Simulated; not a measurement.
## Defect calculation: Ta on the Ge site (Ta_Ge) in rutile GeO2

The numbers are results of PBE, PAW (plane waves to 420 eV), not measurements. Cell: 72 sites, 2×2×3; final energies on a 2×2×2 shifted mesh. Site at the start: the Ge site. Finite-size correction: monopole term and site-potential alignment. Dielectric constants: PBE linear response of the host. These values are not converged in cell size to better than tenths of an eV.  Spin–orbit coupling is left out, which matters for these heavy elements. Each state is the lowest found from its start.

| charge | moment (μB) | largest move off a lattice site (Å) | image correction with alignment (eV) |
|---|---|---|---|
| +1 | not spin-polarised | 0.07 | 0.34 |
| 0* | fractional | 0.07 | – |
| −1* | not spin-polarised | 0.07 | – |

* At this level the carrier isn't localised at the defect: at charge 0 electrons occupy the conduction band; at charge −1 electrons occupy the conduction band. Such a state is shallow or no state of the defect, and this cell gives it no level.

Starting moments that weren't kept: charge 0 began with 1 μB and ended with 0.3.

Flagged in the runs: a doubtful potential alignment, a host whose relaxation on this sampling wasn't shown to rest, a strain field that reaches the edge of the cell.

All states together cost about 70 core-minutes (a rough figure).
